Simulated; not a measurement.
The starting structures come from a database of crystals and need not be the phases stable at ambient conditions.

 Where the default PAW files enter, the runs use the earlier of the program's two default sets.

```yaml
crystal:
  lattice:
    - [2.87725, 0.00000, 0.00000]
    - [0.00000, 2.87725, 0.00000]
    - [1.43862, -1.43862, 2.03452]
  atoms:
    - { symbol: Al, position: [0.50000, 0.50000, 0.00000] }
    - { symbol: N, position: [0.00000, 0.00000, 0.00000] }
```

Space group of this cell: Fm-3m, rock salt. The cell is taken as given; by r2SCAN its mean pressure is -6.3 GPa.

All values below come from r2SCAN (plane waves, PAW).

The current runs along the normal of the first two printed vectors; no spin-orbit coupling. Scaled by the factor s: all lengths (ions clamped). The meshes follow the cell: 16×16×16 and 10×10 across at s = 0.98, 14×14×14 and 10×10 across at s = 1.00, 14×14×14 and 10×10 across at s = 1.02. Mid-gap κ is read at the computed energy nearest the middle of the gap: 2.835, 2.625 and 2.31 eV above the valence top at s = 0.98, 1.00 and 1.02, for gaps of 5.90, 5.28 and 4.71 eV. The first lies furthest from the middle, so small differences in κ are partly due to this energy grid.

| s | mean pressure (GPa) | slowest mid-gap decay constant κ (1/Å) |
|---|---|---|
| 0.98 | 10.9 | 0.381 |
| 1.00 | -6.3 | 0.354 |
| 1.02 | -19.6 | ? |

Task: Take the slope of the slowest mid-gap decay constant κ against ln s from the two given rows, extrapolate to s = 1.02, and say what the run there gives.

Result: Slope = (0.381 − 0.354) / ln 0.98 = -1.34 1/Å. The line gives 0.354 + (-1.34) × ln 1.02 = 0.328 1/Å. The run gives 0.316 1/Å, 0.012 1/Å under the line, 44 % of the predicted step. The line joins two different branches: at s = 1.00 and 1.02 the slowest decay is at the zone centre of the plane across the current, but at s = 0.98 it is at another wavevector, as κ at the zone centre is 0.390 1/Å there. The slope is therefore not that of one evanescent state.
